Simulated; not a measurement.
## 3 layers of Sb2Te3, started at antiparallel, no shift (facing Te atop Te, which symmetry holds and which is mostly a maximum against sliding)

All values below come from PBE+D3(BJ) (plane waves to 420 eV, PAW). No spin–orbit coupling; with elements this heavy it can move edges by tenths of an eV. Its k-point mesh 9×9×1, Fermi–Dirac width 0.01 eV. A dipole correction is on.

gap between facing atomic planes: 3.76, 3.76 Å
step of the vacuum level across the stack (top less bottom): 0.00 eV
PBE gap over the mesh and listed points off it: 0.52 eV, indirect (lowest direct gap 0.62 eV)
valence and conduction edges under the vacuum level of the lower face: 4.71 and 4.18 eV

```xyz
15
Lattice="4.2414 0.0000 0.0000 -2.1207 3.6732 0.0000 0.0000 0.0000 46.4000" Properties=species:S:1:pos:R:3 pbc="T T T"
Te     0.0000     2.4488     8.3451
Sb     2.1207     1.2244    10.0608
Te     0.0000     0.0000    12.0424
Sb     0.0000     2.4488    14.0185
Te     2.1207     1.2244    15.7434
Te     2.1207     1.2244    19.5010
Sb     0.0000     2.4488    21.2243
Te     0.0000     0.0000    23.2000
Sb     2.1207     1.2244    25.1757
Te     0.0000     2.4488    26.8990
Te     0.0000     2.4488    30.6566
Sb     2.1207     1.2244    32.3815
Te     0.0000     0.0000    34.3576
Sb     0.0000     2.4488    36.3392
Te     2.1207     1.2244    38.0549
```
